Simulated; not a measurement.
Start of a relaxation of (Sn)9/(CdTe)3 zinc blende (110) superlattice on Sn (the substrate's cell is 0.1 % off cubic on its mesh, so the two in-plane strains differ):

```
CELL_PARAMETERS angstrom
      4.71039     0.00000     0.00000
      0.00000     6.65201     0.00000
      0.00000     0.00000    28.20817
ATOMIC_POSITIONS crystal
  Sn 0.00000 0.00000 0.00000
  Sn 0.50000 0.25000 0.00000
  Sn 0.50000 0.50000 0.08349
  Sn 0.00000 0.75000 0.08349
  Sn 0.00000 0.00000 0.16699
  Sn 0.50000 0.25000 0.16699
  Sn 0.50000 0.50000 0.25048
  Sn 0.00000 0.75000 0.25048
  Sn 0.00000 0.00000 0.33397
  Sn 0.50000 0.25000 0.33397
  Sn 0.50000 0.50000 0.41747
  Sn 0.00000 0.75000 0.41747
  Sn 0.00000 0.00000 0.50096
  Sn 0.50000 0.25000 0.50096
  Sn 0.50000 0.50000 0.58445
  Sn 0.00000 0.75000 0.58445
  Sn 0.00000 0.00000 0.66795
  Sn 0.50000 0.25000 0.66795
  Cd 0.50000 0.50000 0.75112
  Te 0.00000 0.75000 0.75112
  Cd 0.00000 0.00000 0.83397
  Te 0.50000 0.25000 0.83397
  Cd 0.50000 0.50000 0.91683
  Te 0.00000 0.75000 0.91683
```

The numbers are results of PBE (plane waves to 420 eV, PAW), not measurements. No spin–orbit coupling. Its k-point mesh 7×5×1, Fermi–Dirac width 0.01 eV.

Held fixed: cell quantities a, b, angles; free forces relaxed under 0.02 eV/Å.

Question: What does it relax into, and how much energy is released?

Answer: The energy falls by 0.204 eV, and the end has space group Pmm2, which the start had and the run cannot lower.

```
CELL_PARAMETERS angstrom
      4.71039     0.00000     0.00000
      0.00000     6.65201     0.00000
      0.00000     0.00000    28.27207
ATOMIC_POSITIONS crystal
  Sn 0.00000 0.00834 0.00472
  Sn 0.50000 0.25593 0.99748
  Sn 0.50000 0.48056 0.08411
  Sn 0.00000 0.73117 0.08385
  Sn 0.00000 0.98587 0.16673
  Sn 0.50000 0.23630 0.16783
  Sn 0.50000 0.48580 0.25088
  Sn 0.00000 0.73655 0.25035
  Sn 0.00000 0.98534 0.33397
  Sn 0.50000 0.23620 0.33397
  Sn 0.50000 0.48580 0.41706
  Sn 0.00000 0.73655 0.41760
  Sn 0.00000 0.98587 0.50121
  Sn 0.50000 0.23630 0.50011
  Sn 0.50000 0.48056 0.58384
  Sn 0.00000 0.73117 0.58409
  Sn 0.00000 0.00834 0.66323
  Sn 0.50000 0.25593 0.67047
  Cd 0.50000 0.52090 0.74748
  Te 0.00000 0.77996 0.75163
  Cd 0.00000 0.04555 0.83397
  Te 0.50000 0.29016 0.83397
  Cd 0.50000 0.52090 0.92046
  Te 0.00000 0.77996 0.91632
```
